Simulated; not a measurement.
**ZrS2 (1×1) on PtSe2 (1×1), started at parallel, shifted by (2/3,1/3) (PtSe2 octahedral (1T); ZrS2 octahedral (1T); facing S atop Se, which symmetry holds and which is mostly a maximum against sliding; layers strained to one cell)**

Levels used, each named beside its values: PBE+D3(BJ) (plane waves to 420 eV, PAW); PBE+D3(BJ) with spin-orbit coupling (plane waves to 420 eV, PAW); HSE06 (plane waves to 420 eV, PAW). Geometries and values that name no level are of the first. Values not marked SOC have no spin–orbit coupling; PBE gaps are too small against experiment. Its k-point mesh 9×9×1, Fermi–Dirac width 0.01 eV. HSE06 ran on meshes of its own (9×9×1); its edges and gaps are taken over the mesh and over extra points off it, mostly where PBE has its edges. A dipole correction is on.

The gap between facing atomic planes comes out as 3.46 Å and the step of the vacuum level across the stack (top less bottom) comes out as +0.22 eV. The in-plane strain of ZrS2 against the same sheet relaxed alone is +1.6 %, the interaction energy of the frozen layers comes out as -17.4 meV/Å² and the interaction energy without the D3 term at this geometry is +2.8 meV/Å². The PBE gap over the mesh and listed points off it is 0.64 eV, indirect (lowest direct gap 1.07 eV), the valence and conduction edges under the vacuum level of the lower face comes out as 5.66 and 5.02 eV and the HSE06 gap at the same geometry is 1.17 eV. The PBE+SOC gap at the same geometry comes out as 0.46 eV. The valence and conduction offsets, upper less lower, from the shift of the potential inside the sheets is -0.63 and -0.71 eV and the pair of offsets from the separate layers' vacuum levels is -0.85 and -0.92 eV. The alignment is type II (staggered).

```xyz
6
Lattice="3.7067 0.0000 0.0000 -1.8534 3.2101 0.0000 0.0000 0.0000 26.6200" Properties=species:S:1:pos:R:3 pbc="T T T"
Se     1.8534     1.0700     8.8123
Pt     0.0000     0.0000    10.1384
Se     0.0000     2.1401    11.4593
S      0.0000     2.1401    14.9145
Zr     1.8534     1.0700    16.3425
S      0.0000     0.0000    17.7731
```
